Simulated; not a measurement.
**PbS, pressure series**

Base system: PbS in the rock salt structure (space group Fm-3m, No. 225; a = 6.009 Å).

Cell and atoms are relaxed at each pressure.

Levels (PAW): PBE (420 eV, no spin-orbit coupling); r2SCAN (500 eV, no spin-orbit coupling); HSE06 (420 eV, scalar-relativistic without spin-orbit coupling); PBE+SOC (420 eV, spin-orbit coupling included).

Band gaps by level, all at the geometries relaxed with PBE:

```csv
case,PBE,r2SCAN,HSE06,PBE+SOC
base,0.49 eV,0.75 eV,0.94 eV,zero
pressure −2 GPa,0.62 eV,0.89 eV,1.10 eV,0.17 eV
pressure −1 GPa,0.56 eV,0.82 eV,1.02 eV,0.11 eV
pressure 1.8 GPa,0.38 eV,0.64 eV,0.82 eV,–
pressure 9 GPa,zero,–,0.34 eV,0.42 eV
pressure 60 GPa,zero,zero,–,zero
```

Single points use the geometry relaxed with PBE. The hybrid gap comes from the SCF mesh plus the semilocal run's edge points and a few special points and is an upper bound. The mesh was chosen for an insulator and is coarse for the gapless case. Differences between runs with and without spin-orbit coupling are approximate. Spin-orbit coupling, missing from the scalar runs, can matter with Pb. Load acts through the strain it causes; cell and atoms are relaxed under it. Stability against distortions was not tested. The rock salt structure is kept at every pressure, though real PbS leaves it at a few GPa; competing high-pressure phases were not computed. The runs without spin-orbit coupling are not spin-polarised. Gaps under 0.05 eV, about the width of the smearing, are given as zero. The zero gap of the unstrained base with PBE+SOC is the functional's error: real PbS is a semiconductor. Zero or small gaps under pressure can be such errors too. With PBE+SOC the gap closes near zero pressure and reopens with the band edges at L inverted, so the 0.42 eV at 9 GPa is an inverted gap and doesn't continue the gap seen at negative pressure.
